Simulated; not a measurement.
Starting structure for Li on the 1x1 (0001) surface of corundum (cut with top plane Al), one in a 1x1 cell, started at the site 'hollow Al-O-O-O over O at depth 2.3 Å #2'.

Host crystal: corundum, with a band gap (PBE, scalar-relativistic without spin-orbit coupling).

```yaml
crystal:
  lattice:
    - [4.80875, 0.00000, 0.00000]
    - [-2.40438, 4.16450, 0.00000]
    - [0.00000, 0.00000, 27.50000]
  atoms:
    - { symbol: Al, position: [0.66667, 0.33333, 0.37743] }
    - { symbol: O, position: [0.65631, 0.68187, 0.38078] }
    - { symbol: O, position: [0.31813, 0.97443, 0.38078] }
    - { symbol: O, position: [0.02557, 0.34369, 0.38078] }
    - { symbol: Al, position: [0.00000, 0.00000, 0.41229] }
    - { symbol: Al, position: [0.33333, 0.66667, 0.42276] }
    - { symbol: O, position: [0.31288, 0.31024, 0.45957] }
    - { symbol: O, position: [0.99736, 0.68712, 0.45957] }
    - { symbol: O, position: [0.68976, 0.00264, 0.45957] }
    - { symbol: Al, position: [0.66667, 0.33333, 0.49258] }
    - { symbol: Al, position: [0.00000, 0.00000, 0.50742] }
    - { symbol: O, position: [0.97691, 0.33070, 0.54043] }
    - { symbol: O, position: [0.66930, 0.64621, 0.54043] }
    - { symbol: O, position: [0.35379, 0.02309, 0.54043] }
    - { symbol: Al, position: [0.33333, 0.66667, 0.57724] }
    - { symbol: Al, position: [0.66667, 0.33333, 0.58771] }
    - { symbol: O, position: [0.64110, 0.98964, 0.61922] }
    - { symbol: O, position: [0.34854, 0.35890, 0.61922] }
    - { symbol: O, position: [0.01036, 0.65146, 0.61922] }
    - { symbol: Al, position: [0.00000, 0.00000, 0.62257] }
    - { symbol: Li, position: [0.33821, 0.02931, 0.69602] }
```

Computed with PBE (plane waves to 420 eV, PAW).

Model: 21-atom slab, 6.7 Å thick at the start under the adsorbate (thin: gaps and levels are the slab's own), 6x6x1 mesh, Fermi-Dirac 0.01 eV, dipole correction, 9 atoms held, the rest relaxed; no symmetry held; spin-polarised, no spin-orbit, no U, no dispersion correction. Held atoms (counted from 1): 1, 2, 3, 4, 5, 6, 7, 8, 9.

### Question
Which atoms move most when this structure relaxes, how far, and what energy is gained?

### Answer
the energy falls by 1.49 eV. The run ends with a moment of 0.06 μB a cell, a value that depends on the mesh. At the end Li is bonded to 3 O at 1.97 Å; the nearest Al is 2.56 Å away. In PBE it is, or lies within 0.03 eV of, the lowest of the starts that converged. Moves over a fifth of the largest (Å, atoms counted from 1):

```tsv
atom	Δx	Δy	Δz
Li21	0.85	-1.51	-0.83
Al20	0.00	0.00	0.45
```

Path of the relaxation:

| step | E − E_final (eV) | largest force component (eV/Å) |
|---|---|---|
| 1 | 1.486 | 0.839 |
| 3 | 1.028 | 0.551 |
| 5 | 0.709 | 0.216 |
| 7 | 0.582 | 0.362 |
| 10 | 0.249 | 0.490 |
| 12 | 0.037 | 0.238 |
| 14 | 0.001 | 0.123 |
| 16 | 0.000 | 0.020 |
